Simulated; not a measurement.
## CsSnBr3: carrier doping

Take CsSnBr3 in the cubic perovskite structure (space group Pm-3m, No. 221) as the base.

```
CELL_PARAMETERS angstrom
      5.82884     0.00000     0.00000
      0.00000     5.82884     0.00000
      0.00000     0.00000     5.82884
ATOMIC_POSITIONS crystal
  Cs 0.00000 0.00000 0.00000
  Sn 0.50000 0.50000 0.50000
  Br 0.00000 0.50000 0.50000
  Br 0.50000 0.50000 0.00000
  Br 0.50000 0.00000 0.50000
```

Carriers are added at fixed cell with a uniform background; the Fermi–Dirac width is that of 300 K.

The values are results of r2SCAN/PAW, no spin-orbit coupling, not measurements.

Notes on the quantities. Fermi level from band edge: Fermi level relative to the doped band's edge (positive inside the band; to 0.05 eV).

| hole density (10^21 cm⁻³) | Fermi level from band edge (eV) |
|---|---|
| 2 | 1.50 |
| 3 | 1.70 |
| 5 | ? |
| 7 | 2.25 |

Task: Fit E_F = C n^s, fitted as a line in log–log form (a parabolic band gives s = 2/3) to the rows shown and predict the withheld row.

Result: Least squares on the printed values gives C = 1.19 eV, s = 0.32 (largest residual 0.01 eV); this predicts 2.01 eV, and the run gives 2.10 eV, 0.09 higher.

Charged cell with a jellium background: band edges are those of the host's band count, energies are not comparable with the neutral cell, and many-body gap narrowing is missing. Stability against distortions was not tested. Many cubic perovskites are stable only at high temperature; tilts and polar distortions were not tested.
